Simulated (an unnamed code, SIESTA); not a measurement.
A SIESTA input for a self-consistent single point of FeCo (Pm-3m, 2 atoms in the cell) (DFT, GGA PBE, numerical atomic orbitals DZP, PseudoDojo PBE standard norm-conserving potentials (rewritten from UPF to PSML)):

```
# files in the folder: Fe.psml Co.psml (PseudoDojo PBE standard)
SystemName  FeCo
SystemLabel siesta

NumberOfAtoms                2
NumberOfSpecies              2
%block ChemicalSpeciesLabel
  1 26 Fe
  2 27 Co
%endblock ChemicalSpeciesLabel
LatticeConstant              1.0 Ang
%block LatticeVectors
     2.782249000    0.000000000    0.000000000
     0.000000000    2.782249000    0.000000000
     0.000000000    0.000000000    2.782249000
%endblock LatticeVectors
AtomicCoordinatesFormat      Bohr
%block AtomicCoordinatesAndAtomicSpecies
     0.000000000    0.000000000    0.000000000  1
     2.628844310    2.628844310    2.628844310  2
%endblock AtomicCoordinatesAndAtomicSpecies

XC.functional                GGA
XC.authors                   PBE
PAO.BasisSize                DZP
PAO.EnergyShift              0.01 Ry
MeshCutoff                   350 Ry
%block kgrid.MonkhorstPack
    8   0   0  0.0
    0   8   0  0.0
    0   0   8  0.0
%endblock kgrid.MonkhorstPack
OccupationFunction           FD
ElectronicTemperature        50.0 meV
Spin                         polarized
%block DM.InitSpin
  1 +4.00
  2 +3.00
%endblock DM.InitSpin

MaxSCFIterations             150
SCF.Mixer.Method             Pulay
SCF.Mixer.Weight             0.1
SCF.Mixer.History            8
SCF.DM.Tolerance             1.0E-05
Diag.ParallelOverK           true
WriteForces                  true
Charge.Mulliken              end
```

### Question
Write the same calculation as an input for the unnamed code.

### Answer
This is the input that was run; spellings and numerical settings could be chosen otherwise.

Unnamed-code input:
```yaml
crystal:
  lattice:
    - [2.782249, 0.000000, 0.000000]
    - [0.000000, 2.782249, 0.000000]
    - [0.000000, 0.000000, 2.782249]
  atoms:
    - { symbol: Fe, position: [0.000000, 0.000000, 0.000000], spin: 4.0 }
    - { symbol: Co, position: [0.500000, 0.500000, 0.500000], spin: 3.0 }
kpoints:
  mp_grid:
    grid: [8, 8, 8]
hamiltonian:
  xc: pbe
  pseudopotentials:
    paw: { folder: ./paw }
    kind: paw
magnetization:
  spin_polarized: true
scf:
  occupations:
    method: fermi_dirac
    width: 0.05 eV
output:
  forces: true
  eigenvalues: true
  stress: true
```

Basis settings and potentials, where a program has them, do not carry over. This input uses DFT, PBE, plane waves, PAW files. Both were run: pressure 9.46 GPa in SIESTA and 15.41 in the unnamed code; size of the net moment 2.29 μB/atom in SIESTA and 2.25 in the unnamed code. The unnamed code's pressure is the one without its finite-basis correction.

On SIESTA: the starting cell comes from a database of computed structures (which also holds hypothetical and non-ambient phases and stackings), without a prior relaxation at this level. Its lattice was rescaled by a random factor within 2.5 % of one. The magnetic order is the one reached from the typed start; others were not searched systematically. Values carry the incompleteness of an atom-centred basis. With a pressure of about 9 GPa the cell is away from its equilibrium volume at this level.

On the unnamed code: the starting cell comes from a database of computed structures (which also holds hypothetical and non-ambient phases and stackings), without a prior relaxation at this level. Its lattice was rescaled by a random factor within 2.5 % of one. The magnetic order is the one reached from the typed start; others were not searched systematically. With a pressure of about 15.7 GPa (finite-basis correction included) the cell is away from its equilibrium volume at this level.
